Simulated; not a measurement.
TeO2 (P2₁2₁2₁, No. 19)

The numbers are results of r²SCAN (plane waves, PAW), not measurements.

Settings: plane-wave cutoff 500 eV, 10×8×6 k mesh (along the axes of the cell as run), Fermi–Dirac smearing 0.05 eV, scalar-relativistic PAW data made under PBE.

Cell: relaxed at this level.

```
Property                              Result
---------------  ---------------------------
volume per atom                15.85 Å³/atom
band gap         3.53 eV (on the SCF k mesh)
```

Spin–orbit coupling is not included.

Static lattice: no zero-point or thermal effects.
